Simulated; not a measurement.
## zinc-blende BP: the defect Li interstitial

Method: PBE, PAW (plane waves to 420 eV). The supercell holds 64 host sites (2×2×2 repeats of the unit cell), with a 2×2×2 shifted k-point sampling for the final energies. Site at the start: void with 4B nearest. Finite-size correction: monopole term and site-potential alignment. Dielectric constants: PBE linear response of the host. Host gap at this level: 1.25 eV. A cell of this size leaves errors of a few tenths of an eV. The semilocal functional narrows the gap, so deep levels can fall outside it. Spin–orbit coupling is left out. Each state is the lowest found from its start.

Formation energies E_f are given with the Fermi level at the valence-band maximum. Chemical conditions: B-rich (Δμ(Li) = -0.083 eV, bounded by B12P2 (R-3m), B6P (R-3m), LiB (P6_3/mmc); only phases computed here count, gases as isolated molecules at 0 K). Reference phases: Li: bcc Li.

The name describes the start; the neighbours show where the added atom ended.

| charge | moment (μB) | largest move off a lattice site (Å) | neighbours of the added atom at the end (Å) | image correction with alignment (eV) | E_f, B-rich (eV) |
|---|---|---|---|---|---|
| +1 | not spin-polarised | 0.05 | B 2.02, B 2.02, B 2.02, B 2.02 | 0.31 | 0.70 |
| 0* | 0.9 | 0.05 | B 2.02, B 2.02, B 2.02, B 2.02 | – | – |

* At this level the carrier isn't localised at the defect: at charge 0 electrons occupy the conduction band. Such a state is shallow or no state of the defect, and this cell gives it no level.

No other site or start that was run ended lower by more than 0.1 eV.
